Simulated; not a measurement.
Start from Li2Se in the anti-fluorite structure (space group Fm-3m, No. 225).

```
CELL_PARAMETERS angstrom
      0.00000     3.00315     3.00315
      3.00315     0.00000     3.00315
      3.00315     3.00315     0.00000
ATOMIC_POSITIONS crystal
  Li 0.25000 0.25000 0.25000
  Li 0.75000 0.75000 0.75000
  Se 0.00000 0.00000 0.00000
```

Cartesian axes are those of the cell as printed.

The values are results of Kohn–Sham DFT with the PBE functional, run with PAW and 420 eV plane waves, without spin-orbit coupling, not measurements.

Before the change:

| Item | Value |
|---|---|
| Valley order | X along ⟨100⟩ 2.98 eV; Γ 3.38 eV |
| Pressure | 0.00 GPa |

Modification: uniaxial strain ε_zz = +2.00 %, all other strain components held at zero; the atoms relax in the strained cell.

Q: What does the calculation give for the valley order after the change?

A: The valley order (the lowest conduction-band minima on the path, energy above the VBM, named in the base's zone) goes from X along ⟨100⟩ 2.98 eV; Γ 3.38 eV to X along [100] 2.95 eV; X along [001] 3.02 eV; Γ 3.27 eV.

Q: What does the calculation give for the pressure after the change?

A: The pressure (mean of the normal stresses, compression positive) goes from zero to -0.64 GPa.

The levels and masses belong to the bands next to the band gap. Stability against distortions was not tested.
